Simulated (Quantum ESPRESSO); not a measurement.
**A short convergence ladder for BaSnO3 (Pm-3m, 5 atoms in the cell)**

```xyz
5
Lattice="4.1076 0.0000 0.0000 0.0000 4.1076 0.0000 0.0000 0.0000 4.1076" Properties=species:S:1:pos:R:3 pbc="T T T"
Ba     0.0000     0.0000     0.0000
Sn     2.0538     2.0538     2.0538
O      2.0538     0.0000     2.0538
O      0.0000     2.0538     2.0538
O      2.0538     2.0538     0.0000
```

Base method: PBEsol, GBRV 1.5 ultrasoft (PBESOL) pseudopotentials (plane waves; Quantum ESPRESSO).

Base settings: ecutwfc = 40 Ry; ecutrho = 200 Ry; occupations = smearing; smearing = fermi-dirac; degauss = 0.00147 Ry; potentials = {Ba: ba_pbesol_v1.uspp.F.UPF, Sn: sn_pbesol_v1.4.uspp.F.UPF, O: o_pbesol_v1.2.uspp.F.UPF}; K_POINTS = automatic 5 5 5 0 0 0; conv_thr = 1e-10 Ry.

Core times come from one kind of shared machine, to one figure; runs under 30 s give none.

**Zone-centre phonons against the cutoff**

In this ladder: occupations = fixed; smearing = default; degauss = default; nbnd = 25; ph.x.tr2_ph = 1e-14; ph.x.fildyn = dyn.G; ph.x.epsil = true; dynmat.x.fildyn = dyn.G; dynmat.x.asr = crystal. Moved along: ecutrho.

The mesh stays at the base's, so the ladder's end is converged at best in this setting alone.

Frequencies are those of the unrelaxed cell, without the LO-TO term of polar crystals.

Only quantities that move along the ladder and can be compared are tabulated.

| ecutwfc | highest zone-centre frequency (cm⁻¹) | lowest optical frequency (cm⁻¹) | largest Born charge (mean of the diagonal) (e) | mean ε∞ | core time / last (rough) |
|---|---|---|---|---|---|
| 20 Ry | 526.3 | 135.6 | 3.064 | 5.643 | 0.3 |
| 28 Ry | 639.5 | 128.5 | 3.270 | 5.142 | 0.6 |
| 40 Ry | 632.6 | 129.9 | 4.375 | 5.091 | 0.6 |
| 48 Ry | 633.6 | 130.1 | 4.304 | 5.092 | 1 |

Coarsest ecutwfc that holds the highest zone-centre frequency within 2 cm⁻¹ of the last step, with all finer ones: 40 Ry; the step before is off by 6.0 cm⁻¹.

Coarsest ecutwfc that holds the mean ε∞ within 0.1 of the last step, with all finer ones: 28 Ry; the step before is off by 0.55.

Coarsest ecutwfc that holds the largest Born charge (mean of the diagonal) within 0.05 e: not settled: the last two steps still differ by 0.071 e, over half the tolerance, so the ladder does not show it.

On the base run: the starting cell has typed, rounded lattice constants, without a prior relaxation at this level. Its lattice was rescaled by up to half a per cent. A gap is left out here, as mesh or smearing make it unsure.
